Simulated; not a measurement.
RbH (Fm-3m): electron mass 0.497 mₑ, hole mass 1.10 mₑ, dielectric constants ε∞ = 3.14 and ε₀ = 7.80, effective LO phonon energy 94 meV (band masses from PBE, rigid bands run with cell and atoms relaxed with PBE; dielectric constants and zone-centre modes from LDA on its own relaxed cell).

Problem. Estimate a shallow donor's binding energy, its radius and the Mott density in the hydrogenic model.

Solution. E_d = 13.606 eV × m/ε₀² = 111 meV and a = 0.0529 nm × ε₀/m = 0.830 nm; n^(1/3) a = 0.26 gives 3.1e19 cm⁻³. The orbit is only a few bonds wide, so central-cell and polaron corrections will be large.

Problem. Bracket the exciton binding energy.

Solution. The reduced mass is 0.342 mₑ, which gives 76.6 meV with ε₀ and 472 meV with ε∞. The phonon energy lies between the two, so neither limit holds, and the model's value lies between them.

Isotropic masses (harmonic means over directions) and a parabolic band; the masses carry the functional's gap error.

Formula and space group known from diffraction (Crystallography Open Database), not checked to be the room-temperature form: RbH (Fm-3m).
